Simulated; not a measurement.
Smallest direct gap on the k points sampled of TiO2 (I4₁/amd, No. 141; start mp-34688; metastable phase) at several levels of theory

No measured value is used here.

```json
[
 {"level (code)": "LDA", "value (eV)": "?"},
 {"level (code)": "PBEsol", "value (eV)": "?"},
 {"level (code)": "r²SCAN", "value (eV)": "2.88"},
 {"level (code)": "HSE06", "value (eV)": "4.02"},
 {"level (code)": "PBE0", "value (eV)": "4.76"},
 {"level (code)": "r²SCAN0", "value (eV)": "5.09"}
]
```

### Question
Complete the blanks.

### Answer

- LDA, value (eV): 2.39
- PBEsol, value (eV): 2.44

Computed values are for a static lattice.  Values are at the PBEsol cell. Cutoffs and k meshes differ between the levels. The program's density-functional and Hartree–Fock values are scalar-relativistic unless marked +SOC, with PAW data made under PBE.

A start named mp-… is a Materials Project structure, which can be a computed phase never made.
